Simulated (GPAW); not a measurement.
A self-consistent single point of CrO₂ (P4_2/mnm, 6 atoms in the cell) with GPAW.

Method: PBE, GPAW PAW datasets PBE (gpaw-data 1.0.1) (plane waves; GPAW).

The change in words: lattice scaled by 0.98. Reference geometry:
```xyz
6
Lattice="4.4533 0.0000 0.0000 0.0000 4.4533 0.0000 0.0000 0.0000 2.9430" Properties=species:S:1:pos:R:3 pbc="T T T"
Cr     0.0000     0.0000     1.4715
Cr     2.2266     2.2266     0.0000
O      0.8785     0.8785     0.0000
O      3.5748     3.5748     0.0000
O      1.3482     3.1051     1.4715
O      3.1051     1.3482     1.4715
```
Moments meant for the start (each program seeds them in its own way; μB, in the order of the atoms Cr Cr O O O O): 3.0 3.0 0.0 0.0 0.0 0.0.

Reference input (self-consistent single point, DFT PBE, plane waves, GPAW PAW datasets PBE (gpaw-data 1.0.1)): spinpol = true; mode = pw; ecut = 900 eV; xc = PBE; kpts = 5 5 7; mesh shift (steps) = 0 0 0; occupations.name = methfessel-paxton; occupations.width = 0.272 eV; occupations.order = 0; nbands = -14; convergence.density = 1e-05 e/electron; symmetry.symmorphic = false. This run's input differs from it in these lines:

```diff
@@ -5,5 +5,5 @@
 atoms = Atoms(['Cr', 'Cr', 'O', 'O', 'O', 'O'],
-              cell=[[4.453282, 0.000000, 0.000000],
-                    [0.000000, 4.453282, 0.000000],
-                    [0.000000, 0.000000, 2.943029]],
+              cell=[[4.364216, 0.000000, 0.000000],
+                    [0.000000, 4.364216, 0.000000],
+                    [0.000000, 0.000000, 2.884168]],
               scaled_positions=[[0.000000, 0.000000, 0.500000],
```

The program printed (abridged):

```
     iter     time        total  log10-change:  magmom
                         energy   eigst   dens
iter:   1 --:--:--   -54.621813                   +5.9664
iter:   2 --:--:--   -53.141871   -1.12  -0.90    +4.5899
iter:   3 --:--:--   -50.687734   -1.08  -0.97    +3.9752
iter:   4 --:--:--   -50.843087   -1.96  -1.35    +3.9694
iter:   5 --:--:--   -50.573518   -1.70  -1.22    +3.9906
iter:   6 --:--:--   -50.603088   -2.63  -1.57    +3.9892
iter:   7 --:--:--   -50.328363   -2.05  -1.69    +3.9984
iter:   8 --:--:--   -50.326058   -3.30  -2.46    +3.9985
iter:   9 --:--:--   -50.327250c  -3.79  -2.79    +3.9995
   [... lines left out ...]
iter:  14 --:--:--   -50.327027c  -5.94  -3.67    +3.9999
iter:  15 --:--:--   -50.327029c  -6.48  -3.85    +3.9999
iter:  16 --:--:--   -50.327019c  -6.40  -3.99    +3.9999
iter:  17 --:--:--   -50.327014c  -6.97  -4.44    +3.9999
iter:  18 --:--:--   -50.327013c  -7.45c -4.64    +3.9999
iter:  19 --:--:--   -50.327011c  -7.75c -4.66    +3.9999
iter:  20 --:--:--   -50.327009c  -7.92c -4.73    +3.9999
iter:  21 --:--:--   -50.327008c  -8.27c -4.74    +3.9999
iter:  22 --:--:--   -50.327008c  -8.70c -4.87    +3.9999
iter:  23 --:--:--   -50.327008c  -8.35c -4.90    +3.9999
iter:  24 --:--:--   -50.327008c  -9.06c -5.03c   +3.9999
Converged after 24 iterations.

Dipole moment: (-0.000000, -0.000000, -0.000000) |e|*Ang

Total magnetic moment: (0.000000, 0.000000, 3.999936)
Local magnetic moments:
   0 Cr ( 0.000000,  0.000000,  2.031277)
   1 Cr ( 0.000000,  0.000000,  2.031277)
   2 O  ( 0.000000,  0.000000, -0.047071)
   3 O  ( 0.000000,  0.000000, -0.047071)
   4 O  ( 0.000000,  0.000000, -0.047071)
   5 O  ( 0.000000,  0.000000, -0.047071)

Energy contributions relative to reference atoms: (reference = -65328.164104)

Kinetic:         +4.946084
Potential:      -20.865297
External:        +0.000000
XC:             -36.005887
Entropy (-ST):   -0.060632
Local:           +1.628408
SIC:             +0.000000
--------------------------
Free energy:    -50.357324
Extrapolated:   -50.327008

Spin contamination: 0.288464 electrons
Showing only first 2 kpts
   [... lines left out ...]
Fermi level: 7.06030
No gap
   [... lines left out ...]
  0 Cr    0.00000    0.00000    0.00000
  1 Cr    0.00000    0.00000    0.00000
  2 O     0.05851    0.05851    0.00000
  3 O    -0.05851   -0.05851    0.00000
  4 O    -0.05851    0.05851    0.00000
  5 O     0.05851   -0.05851    0.00000

Stress tensor:
    -0.119083    -0.000000     0.000000
    -0.000000    -0.119083     0.000000
     0.000000     0.000000    -0.127028
Stress (GPa, Voigt): [-19.0792 -19.0792 -20.3522   0.       0.      -0.    ]
```

The run converged in 24 iterations. GPAW prints stress with tension positive. Against the reference run the free energy rises by 36.9 meV/atom, the largest force goes from 0.096 to 0.083 eV/Å and the size of the net moment stays at 0.67 μB/atom.

The starting cell comes from a database of computed structures (which also holds hypothetical and non-ambient phases and stackings), without a prior relaxation at this level. Its lattice was rescaled by a random factor within 2.5 % of one. For this run, on top of that: lattice scaled by 0.98. The magnetic order is the one reached from the typed start; others were not searched systematically.
